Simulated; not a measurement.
# P in the black-P type structure (space group Cmce, No. 64; layered, stacked along the Cartesian y axis)

```
CELL_PARAMETERS angstrom
      1.65109    -5.34545     0.00000
      1.65109     5.34545     0.00000
      0.00000     0.00000     4.46660
ATOMIC_POSITIONS crystal
  P  0.40091 0.59909 0.58506
  P  0.59909 0.40091 0.41494
  P  0.90091 0.09909 0.91494
  P  0.09909 0.90091 0.08506
```

All numbers come from r2SCAN+rVV10 (PAW, no SOC), earlier PAW set. Γ-centred 10×10×8 mesh, Fermi–Dirac width 0.05 eV.

| Property | Result |
|---|---|
| Volume per atom | 19.71 Å³ |
| Density | 2.61 g/cm³ |
| Band gap | zero |
| Total energy | -758.670 eV/atom (σ→0; compares only within this code and set-up) |

Whether these cells are dynamically stable was not tested. Gaps under 0.05 eV, about the width of the smearing, are given as zero. The zero or small gap of P can change with the level of theory.
